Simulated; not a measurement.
The parent structure is CsPbI$_{3}$ in the cubic perovskite structure (space group Pm-3m, No. 221; a = 6.390 Å). Axes: x, y, z lie along the cube axes.

(Cell as relaxed with PBE.)

Levels (PAW): PBE (420 eV, spin-orbit coupling left out); r2SCAN (500 eV, spin-orbit coupling left out).

Each level relaxes its own structure.

```json
[
 {"base": "volume per atom", "PBE": "52.20 Å³", "r2SCAN": "50.79 Å³"},
 {"base": "lattice parameter a", "PBE": "6.390 Å", "r2SCAN": "6.333 Å"},
 {"base": "band gap", "PBE": "1.48 eV", "r2SCAN": "1.70 eV"}
]
```

Modification: uniaxial stress, 1 GPa compression along z, with the cell and atoms free to relax against it.

| quantity | PBE | r2SCAN |
|---|---|---|
| volume per atom | 51.19 Å³ | 49.91 Å³ |
| energy relative to the base (free energy F) | +4.0 meV/atom | +3.5 meV/atom |
| shift of the gap caused by the change | -0.13 eV | -0.13 eV |

PBE's volume per atom lies 1.28 Å³ above r2SCAN's (2.6 %); PBE's energy relative to the base lies 0.6 meV/atom above r2SCAN's; the two agree on the shift of the gap caused by the change. Neither level is exact; r2SCAN is the comparison here, not a measurement.

With I and Pb present, leaving out spin-orbit coupling can change the band edges. Load acts through the strain it causes; cell and atoms are relaxed under it. Stability under load was not tested beyond the relaxation. Many cubic perovskites are stable only at high temperature; tilts and polar distortions were not tested. This is not the structure that CsPbI3 has at room temperature and ambient pressure.
